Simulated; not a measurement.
Start from GaN in the zinc blende structure (space group F-43m, No. 216; a = 4.5485 Å). Axes: x, y, z lie along the cube axes.

Structures relaxed with Kohn–Sham DFT with the PBE functional, run with PAW and 420 eV plane waves, scalar-relativistic without spin-orbit coupling.

Base:

Simulated powder pattern, Mo Kα, λ = 0.71073 Å (kinematic, ideal powder, no thermal factors, no anomalous dispersion; the 8 strongest lines at most, above 2 %, up to 2θ = 40°):

```csv
2θ (°),I/Imax (%),hkl
15.55,100,(111)
17.98,34,(200)
25.53,48,(220)
30.04,44,(311)
31.41,9.3,(222)
36.42,7.0,(400)
39.82,16,(331)
```

After one change:

Simulated powder pattern, Mo Kα, λ = 0.71073 Å (kinematic, ideal powder, no thermal factors, no anomalous dispersion; the 8 strongest lines at most, above 2 %, up to 2θ = 40°):

```tsv
2θ (°)	I/Imax (%)
15.44	35
15.78	100
18.14	45
25.56	33
25.97	31
30.00	16
30.36	29
30.54	14
```

**Question.** What was done to the base?
A) biaxial strain +2.50 %, plane normal [111], relaxed out of plane
B) biaxial strain +1.67 %, plane normal [111], relaxed out of plane
C) biaxial strain −1.67 %, plane normal [111], relaxed out of plane
D) biaxial strain −0.42 %, plane normal [111], relaxed out of plane

**Answer.** C, biaxial strain −1.67 %, plane normal [111], relaxed out of plane. Its volume per atom is 11.45 Å³ against 11.76 Å³, and its space group is R3m (No. 160).

Whether these cells are dynamically stable was not tested. This is not the structure that GaN has at room temperature and ambient pressure.
